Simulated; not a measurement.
Al on the Si site + N on the C site in 3C silicon carbide. These are PBE, PAW (plane waves to 420 eV) values and carry that method's errors.

Input:

Input:
```yaml
crystal:
  lattice:
    - [8.76, 0.0, 0.0]
    - [0.0, 0.0, -8.76]
    - [0.0, 8.76, 0.0]
  atoms:
    - { symbol: Al, position: [-0.0028668263, 0.0039507956, -0.0048047516] }
    - { symbol: Si, position: [-0.0002306843, 0.2568297382, 0.2495367752] }
    - { symbol: Si, position: [0.2547879086, 0.0041089077, 0.2526656942] }
    - { symbol: Si, position: [0.246944387, 0.244221673, -0.0020462852] }
    - { symbol: C, position: [0.120045375, 0.1291702796, 0.3772301515] }
    - { symbol: C, position: [0.1228594218, 0.3813917727, 0.1237849761] }
    - { symbol: C, position: [0.3807299751, 0.1218467917, 0.1229658466] }
    - { symbol: C, position: [0.3752370874, 0.3757454607, 0.3743339496] }
    - { symbol: Si, position: [-0.0054113823, -0.0032213649, 0.5026931147] }
    - { symbol: Si, position: [-0.0043240364, 0.2459109062, 0.7533904482] }
    - { symbol: Si, position: [0.2489133933, 0.0067457979, 0.7495239602] }
    - { symbol: Si, position: [0.2490122323, 0.2501178828, 0.4997431661] }
    - { symbol: N, position: [0.1223549306, 0.1190768234, 0.8728016589] }
    - { symbol: C, position: [0.1300635111, 0.3784773876, 0.6219698601] }
    - { symbol: C, position: [0.3773885514, 0.1246322138, 0.6185912035] }
    - { symbol: C, position: [0.3792215897, 0.3727584337, 0.87009422] }
    - { symbol: Si, position: [0.0020218209, 0.4982907583, -0.0063169494] }
    - { symbol: Si, position: [-0.0006640389, 0.7532648082, 0.2440155872] }
    - { symbol: Si, position: [0.2508124927, 0.4999466941, 0.2493734545] }
    - { symbol: Si, position: [0.2489530044, 0.7455352476, -0.0050875242] }
    - { symbol: C, position: [0.1247179312, 0.624638337, 0.3740806621] }
    - { symbol: C, position: [0.1242699042, 0.8690789972, 0.1216352113] }
    - { symbol: C, position: [0.3748428126, 0.6243523999, 0.1257819535] }
    - { symbol: C, position: [0.3753021991, 0.8747432428, 0.3740522149] }
    - { symbol: Si, position: [0.0001359726, 0.5004568359, 0.4990898585] }
    - { symbol: Si, position: [0.00192899, 0.7457229809, 0.745010088] }
    - { symbol: Si, position: [0.2496000256, 0.5002075582, 0.7490766987] }
    - { symbol: Si, position: [0.2509721952, 0.7497468938, 0.4997847819] }
    - { symbol: C, position: [0.1209907854, 0.6218810775, 0.8795947402] }
    - { symbol: C, position: [0.1289267785, 0.8788947744, 0.6290403292] }
    - { symbol: C, position: [0.3742485069, 0.6256711962, 0.625200746] }
    - { symbol: C, position: [0.3771669778, 0.8688779373, 0.8771766196] }
    - { symbol: Si, position: [0.5030744141, -0.0061152895, -0.0002536331] }
    - { symbol: Si, position: [0.4998184716, 0.250689088, 0.2507401016] }
    - { symbol: Si, position: [0.7497351547, -0.0054336007, 0.2458383949] }
    - { symbol: Si, position: [0.7525276735, 0.2515435787, -0.0061758682] }
    - { symbol: C, position: [0.6250212133, 0.1249802627, 0.3739730114] }
    - { symbol: C, position: [0.625275712, 0.3741663188, 0.1244666112] }
    - { symbol: C, position: [0.8720586171, 0.1197341263, 0.1217547022] }
    - { symbol: C, position: [0.8753122193, 0.3757341103, 0.3756474152] }
    - { symbol: Si, position: [0.4994815365, 0.000655783, 0.4994027652] }
    - { symbol: Si, position: [0.4997804794, 0.2490634849, 0.7496390357] }
    - { symbol: Si, position: [0.7561735388, -0.0029526042, 0.7502875139] }
    - { symbol: Si, position: [0.7509900122, 0.2497934316, 0.5001809712] }
    - { symbol: C, position: [0.6202877395, 0.1286978473, 0.8783216929] }
    - { symbol: C, position: [0.6255460542, 0.3745421112, 0.6242599272] }
    - { symbol: C, position: [0.8739639617, 0.1316988357, 0.6259825183] }
    - { symbol: C, position: [0.8802523007, 0.3790480027, 0.8767146803] }
    - { symbol: Si, position: [0.4991280634, 0.4998680499, -0.0005271252] }
    - { symbol: Si, position: [0.5009431929, 0.750311846, 0.2497379231] }
    - { symbol: Si, position: [0.7501910848, 0.5009881264, 0.2502064894] }
    - { symbol: Si, position: [0.7561209128, 0.7471413864, 0.0011295448] }
    - { symbol: C, position: [0.6242836954, 0.6243040132, 0.3752409466] }
    - { symbol: C, position: [0.6249015738, 0.8759177549, 0.1254512022] }
    - { symbol: C, position: [0.8759117699, 0.6245537681, 0.124841577] }
    - { symbol: C, position: [0.8752654582, 0.8740075934, 0.37501436] }
    - { symbol: Si, position: [0.4993328952, 0.4994437481, 0.5005487259] }
    - { symbol: Si, position: [0.5002914857, 0.7505379648, 0.7508253333] }
    - { symbol: Si, position: [0.7501189066, 0.5003922605, 0.7490579076] }
    - { symbol: Si, position: [0.7508435282, 0.7499213941, 0.4994187717] }
    - { symbol: C, position: [0.6255883316, 0.6241796058, 0.8751906946] }
    - { symbol: C, position: [0.6254695369, 0.8759135069, 0.6249758043] }
    - { symbol: C, position: [0.8757165319, 0.6256155617, 0.6254039937] }
    - { symbol: C, position: [0.8690011418, 0.8777148722, 0.8731141882] }
  host:
    repeats: [2, 2, 2]
    atoms:
      - { symbol: Si, position: [0.0, 0.0, 0.0] }
      - { symbol: Si, position: [0.0, 0.5, 0.5] }
      - { symbol: Si, position: [0.5, 0.0, 0.5] }
      - { symbol: Si, position: [0.5, 0.5, 0.0] }
      - { symbol: C, position: [0.25, 0.25, 0.75] }
      - { symbol: C, position: [0.25, 0.75, 0.25] }
      - { symbol: C, position: [0.75, 0.25, 0.25] }
      - { symbol: C, position: [0.75, 0.75, 0.75] }
basis:
  ecutwfc: 420
  ecutrho_ratio: 4
  xc_grid: 2
kpoints:
  mp_grid: { grid: [2, 2, 2], shift: [0.5, 0.5, 0.5] }
hamiltonian:
  xc: pbe
  dispersion: none
  pseudopotentials: { kind: paw }
scf:
  n_extra_bands: 10
  occupations: { method: fermi_dirac, width: 0.01 }
relax:
  f_tol: 0.02
  max_steps: 90
checkpoint:
  write: qp0m0.run
  write_every: 1000
output:
  forces: true
```

Log, shortened and rounded:

```
Relaxation: its limit of steps is 90 (relax.max_steps)
WARN dft: RAYON_NUM_THREADS=4 ignored (pool sized by the plan → 4); use --threads N
Pseudopotentials: kind: paw
Pseudopotential: Al, paw, valence charge 3
Pseudopotential: Si, paw, valence charge 4
Pseudopotential: C, paw, valence charge 4
Pseudopotential: N, paw, valence charge 5
Functional definition: PBE
Crystal: 64 atoms, lattice volume = 672.221 Å³
Basis set: ecut = 420 eV, 13205 PW (Γ), exchange–correlation on 120×120×120 points (8 copies of the dense FFT grid, shifted against one another)
Bands: 138, of which v1, the nominal top of the filled ones, is band 128 counted from 1 (127 counted from 0)
Symmetry: 1 space group operations
Space group: P1 (ITA 1), of the structure as read, at distance tolerance 8.8e-5 Å
k-points: 4 of 8 (time reversal used)
Initial density: superposition of atomic densities (neutral atoms: chi_scale 0, normalization atom), corrected by the library's trained network
Initial wavefunctions: pseudopotential atomic-orbital guess
Eigensolver: davidson
Functional: x = pbe(κ = 0.804, μ = 0.219515), c = pbe(β = 0.066725)
SCF iter   1: F=—  HF=-28422.946987 eV  |F-HF|=—  |Δ(HF+E_count)|=         —  Δρ=2.57e-3  dr2=6.61e-2  ethr=1.77e-3  ⟨swp⟩=7.0  Hψ=2898  notcnv=0
all-band conjugate gradients solve this SCF's bands
preconditioner: auto → Resta (q_TF=auto, 2.323 Å⁻¹)
SCF iter   2: F=—  HF=-28422.940895 eV  |F-HF|=—  |Δ(HF+E_count)|=   6.09e-3  Δρ=9.82e-4  dr2=9.50e-3  ethr=2.58e-5  ⟨swp⟩=3.0  Hψ=1244  notcnv=0  defer=16
SCF iter   3: F=—  HF=-28422.940350 eV  |F-HF|=—  |Δ(HF+E_count)|=   5.44e-4  Δρ=3.68e-4  dr2=1.25e-3  ethr=3.71e-6  ⟨swp⟩=2.5  Hψ=940  notcnv=0  defer=16
SCF iter   4: F=—  HF=-28422.940407 eV  |F-HF|=—  |Δ(HF+E_count)|=   5.68e-5  Δρ=1.32e-4  dr2=1.32e-4  ethr=4.87e-7  ⟨swp⟩=2.0  Hψ=1048  notcnv=0  defer=16
SCF iter   5: F=—  HF=-28422.940395 eV  |F-HF|=—  |Δ(HF+E_count)|=   1.23e-5  Δρ=4.10e-5  dr2=1.02e-5  ethr=5.15e-8  ⟨swp⟩=2.0  Hψ=1046  notcnv=0  defer=16
SCF iter   6: F=-28422.940398 eV  HF=-28422.940398 eV  |F-HF|=7.40e-8  |Δ(HF+E_count)|=   2.81e-6  Δρ=8.01e-6  dr2=4.73e-7  ethr=3.91e-9  ⟨swp⟩=4.0  Hψ=1938  notcnv=0
SCF 1 converged in 6 iterations: F = -28422.940398 eV  dr2 = 4.73e-7
relax step   1: F+E_penalty+E_count = -28422.94039759 eV  Δ(F+E_penalty+E_count) = +0.000e0 eV  max|allowed force component| = 2.822e0 eV/Å  Δτ_max = 0.0000 Å  (6 SCF iters, dr2 threshold 1.00e-5 eV, accepted)
relax step   2: F+E_penalty+E_count = -28424.56551590 eV  Δ(F+E_penalty+E_count) = -1.625e0 eV  max|allowed force component| = 1.293e0 eV/Å  Δτ_max = 0.0800 Å  (5 SCF iters, dr2 threshold 1.00e-4 eV, accepted)
relax step   3: F+E_penalty+E_count = -28425.07921763 eV  Δ(F+E_penalty+E_count) = -5.137e-1 eV  max|allowed force component| = 6.918e-2 eV/Å  Δτ_max = 0.0655 Å  (5 SCF iters, dr2 threshold 1.00e-4 eV, accepted)
relax step   4: F+E_penalty+E_count = -28425.08089186 eV  Δ(F+E_penalty+E_count) = -1.674e-3 eV  max|allowed force component| = 1.065e-2 eV/Å  Δτ_max = 0.0050 Å  (6 SCF iters, accepted)
SCF converged after 6 iterations
Free energy (F): -28425.080892 eV
Harris-Foulkes:  -28425.080892 eV  (|F-HF|=1.57e-9)
Internal energy: -28425.080892 eV  (E = F + TS)
E sigma→0 (E₀):  -28425.080892 eV
Fermi energy:    10.292526 eV
--- Per-component energies (eV) ---
  E_band       = 865.570245
  E_kinetic    = 4342.311476
  E_local      = -3508.340414  (includes V_loc(G=0)·N_el)
  E_nonlocal   = 1656.857050
  E_hartree    = 1084.421269
  E_xc         = -3364.007837
  E_vxc        = -3487.474070  (∫ρ·V_xc dr)
  E_paw        = -19567.764190  (= ΣΔE_a)
  E_vpaw       = -306.625942  (= ΣTr[D̂ρ^β])
  E_aug_tail   = 0.000455  (compensation charges beyond the density's cutoff)
  E_ewald      = -9068.558700
  E_smearing   = -0.000000  (= −TS)
  E_closure    = -0.000000  (closes the sum)
  Σ components = -28425.080892   (vs F -28425.080892, Δ=0.00e0)
  [band-id]    e_kinetic+e_local+e_nonlocal+2·e_hartree+e_vxc+e_vpaw+e_augmentation_tail = 865.571092   (vs E_band 865.570245, Δ=8.47e-4)
--- Forces (eV/Å), atoms counted from 1 ---
  atom   1  Al    -0.00066333     0.00461973     0.00416176
  atom   2  Si     0.00513359     0.00015943     0.00030925
  atom   3  Si     0.00064137     0.00024711    -0.00368279
  atom   4  Si    -0.00081628     0.00924786     0.00281132
  atom   5  C      0.00011123     0.00286086    -0.00120335
  atom   6  C      0.00104544    -0.00089367    -0.00032711
  atom   7  C     -0.00046622    -0.00189569    -0.00238372
  atom   8  C     -0.00192154     0.00197220     0.00202625
  atom   9  Si    -0.00171740    -0.00171436     0.00245719
  atom  10  Si    -0.00439572     0.00398539     0.00285409
  atom  11  Si     0.00084672     0.00255457     0.01064975
  atom  12  Si    -0.00013988    -0.00583317     0.00000107
  atom  13  N      0.00581612    -0.00831451    -0.01056598
  atom  14  C     -0.00010592    -0.00139735    -0.00043029
  atom  15  C     -0.00018546     0.00073274    -0.00077006
  atom  16  C     -0.00115291    -0.00007542     0.00069656
  atom  17  Si    -0.00165332     0.00113387    -0.00104153
  atom  18  Si    -0.00748957     0.00115105    -0.00052244
  atom  19  Si    -0.00064850    -0.00121826     0.00118089
  atom  20  Si     0.00203733    -0.00394740     0.00083060
  atom  21  C      0.00020129     0.00173219     0.00130163
  atom  22  C      0.00741859     0.00477471     0.00357465
  atom  23  C     -0.00098321    -0.00157571     0.00123419
  atom  24  C     -0.00113994     0.00106323    -0.00193260
  atom  25  Si    -0.00100462    -0.00116117    -0.00250927
  atom  26  Si     0.00469885    -0.00030424     0.00118991
  atom  27  Si     0.00029144    -0.00066885    -0.00519701
  atom  28  Si     0.00025478     0.00154114    -0.00130388
  atom  29  C      0.00076223    -0.00100171     0.00282492
  atom  30  C      0.00054223    -0.00107290    -0.00126557
  atom  31  C     -0.00257770     0.00139458     0.00229079
  atom  32  C     -0.00049837    -0.00136760    -0.00151297
  atom  33  Si    -0.00082420     0.00083877     0.00196858
  atom  34  Si    -0.00225728    -0.00141060     0.00163586
  atom  35  Si    -0.00081898     0.00190329     0.00656076
  atom  36  Si    -0.00247080    -0.00499296    -0.00220198
  atom  37  C      0.00002659     0.00194669    -0.00055210
  atom  38  C     -0.00054534    -0.00192472     0.00098905
  atom  39  C     -0.00445220     0.00357021    -0.00780743
  atom  40  C      0.00194815     0.00126639     0.00049707
  atom  41  Si     0.00339481    -0.00207221     0.00221532
  atom  42  Si     0.00526334     0.00028079     0.00038568
  atom  43  Si    -0.00324441    -0.00163980    -0.00321729
  atom  44  Si     0.00030556     0.00158084     0.00110870
  atom  45  C     -0.00158312    -0.00132423    -0.00088067
  atom  46  C     -0.00144700     0.00184053     0.00118724
  atom  47  C     -0.00013077    -0.00136502    -0.00108178
  atom  48  C     -0.00054606    -0.00094376    -0.00150088
  atom  49  Si     0.00227356     0.00222447    -0.00237475
  atom  50  Si     0.00507726     0.00109195     0.00081168
  atom  51  Si    -0.00160362     0.00009456    -0.00513797
  atom  52  Si    -0.00057516     0.00599864     0.00101281
  atom  53  C     -0.00050213     0.00027640     0.00082465
  atom  54  C      0.00029811    -0.00187355    -0.00137895
  atom  55  C      0.00216108    -0.00186299     0.00173591
  atom  56  C      0.00216385     0.00066618    -0.00163280
  atom  57  Si     0.00208022    -0.00362431    -0.00237863
  atom  58  Si    -0.00263032     0.00126369    -0.00259534
  atom  59  Si     0.00141661     0.00142087     0.00114826
  atom  60  Si    -0.00140374    -0.00466174     0.00000320
  atom  61  C     -0.00048639     0.00007341     0.00123594
  atom  62  C     -0.00112501     0.00121467    -0.00164664
  atom  63  C      0.00230828     0.00030963     0.00160231
  atom  64  C     -0.00431077    -0.00689150     0.00371064
  max |Σ_I F_I| component: 7.27e-6 eV/Å
--- Band table ---
  band table: none
--- Relaxed structure (4 steps of the walk, 4 accepted, 0 SCFs on fresh bases) ---
  F+E_penalty+E_count = -28425.08089186 eV   max|allowed force component| = 1.065e-2 eV/Å
  atoms:
    - { symbol: Al, position: [-0.000678, -0.000993, 0.000112] }
    - { symbol: Si, position: [-0.001746, 0.249521, 0.249649] }
    - { symbol: Si, position: [0.249855, -0.002082, 0.249641] }
    - { symbol: Si, position: [0.251656, 0.251319, -0.001322] }
    - { symbol: C, position: [0.125186, 0.124844, 0.374083] }
    - { symbol: C, position: [0.124696, 0.373115, 0.122696] }
    - { symbol: C, position: [0.373460, 0.124358, 0.122701] }
    - { symbol: C, position: [0.375032, 0.374696, 0.374297] }
    - { symbol: Si, position: [0.000225, -0.000116, 0.498654] }
    - { symbol: Si, position: [0.000764, 0.251327, 0.747795] }
    - { symbol: Si, position: [0.251647, 0.000454, 0.747807] }
    - { symbol: Si, position: [0.249993, 0.249657, 0.498471] }
    - { symbol: N, position: [0.131672, 0.131318, 0.867794] }
    - { symbol: C, position: [0.125763, 0.374287, 0.624850] }
    - { symbol: C, position: [0.374621, 0.125424, 0.624839] }
    - { symbol: C, position: [0.374628, 0.374287, 0.873701] }
    - { symbol: Si, position: [0.000219, 0.500476, -0.000750] }
    - { symbol: Si, position: [0.001639, 0.750074, 0.249045] }
    - { symbol: Si, position: [0.250464, 0.499581, 0.249005] }
    - { symbol: Si, position: [0.249851, 0.749492, 0.001203] }
    - { symbol: C, position: [0.125098, 0.623761, 0.375357] }
    - { symbol: C, position: [0.131034, 0.870324, 0.128798] }
    - { symbol: C, position: [0.375920, 0.623857, 0.124039] }
    - { symbol: C, position: [0.375916, 0.875076, 0.375271] }
    - { symbol: Si, position: [-0.000256, 0.499624, 0.499497] }
    - { symbol: Si, position: [-0.001752, 0.749483, 0.749606] }
    - { symbol: Si, position: [0.249989, 0.500666, 0.749483] }
    - { symbol: Si, position: [0.250454, 0.750116, 0.499546] }
    - { symbol: C, position: [0.125174, 0.625050, 0.874288] }
    - { symbol: C, position: [0.124696, 0.876428, 0.626015] }
    - { symbol: C, position: [0.375031, 0.624836, 0.624442] }
    - { symbol: C, position: [0.373463, 0.876433, 0.874764] }
    - { symbol: Si, position: [0.500820, -0.000117, -0.000750] }
    - { symbol: Si, position: [0.499925, 0.250131, 0.249008] }
    - { symbol: Si, position: [0.750412, 0.001288, 0.249049] }
    - { symbol: Si, position: [0.749832, 0.249510, 0.001222] }
    - { symbol: C, position: [0.624095, 0.124757, 0.375356] }
    - { symbol: C, position: [0.624197, 0.375588, 0.124047] }
    - { symbol: C, position: [0.870660, 0.130696, 0.128818] }
    - { symbol: C, position: [0.875417, 0.375581, 0.375272] }
    - { symbol: Si, position: [0.499954, -0.000591, 0.499499] }
    - { symbol: Si, position: [0.501000, 0.249649, 0.749475] }
    - { symbol: Si, position: [0.749832, -0.002078, 0.749613] }
    - { symbol: Si, position: [0.750458, 0.250116, 0.499539] }
    - { symbol: C, position: [0.625387, 0.124843, 0.874293] }
    - { symbol: C, position: [0.625172, 0.374680, 0.624437] }
    - { symbol: C, position: [0.876774, 0.124359, 0.626012] }
    - { symbol: C, position: [0.876776, 0.373108, 0.874772] }
    - { symbol: Si, position: [0.499965, 0.499625, -0.000286] }
    - { symbol: Si, position: [0.500282, 0.749850, 0.249273] }
    - { symbol: Si, position: [0.750194, 0.499952, 0.249279] }
    - { symbol: Si, position: [0.750407, 0.750075, -0.002165] }
    - { symbol: C, position: [0.625139, 0.624803, 0.374330] }
    - { symbol: C, position: [0.625201, 0.874922, 0.124206] }
    - { symbol: C, position: [0.875258, 0.624874, 0.124205] }
    - { symbol: C, position: [0.875266, 0.874924, 0.374257] }
    - { symbol: Si, position: [0.500268, 0.499929, 0.499210] }
    - { symbol: Si, position: [0.499932, 0.750119, 0.749000] }
    - { symbol: Si, position: [0.750457, 0.499574, 0.749004] }
    - { symbol: Si, position: [0.750196, 0.749854, 0.499175] }
    - { symbol: C, position: [0.624103, 0.623761, 0.874362] }
    - { symbol: C, position: [0.624200, 0.875089, 0.623537] }
    - { symbol: C, position: [0.875415, 0.623853, 0.623544] }
    - { symbol: C, position: [0.870651, 0.870313, 0.868422] }
```
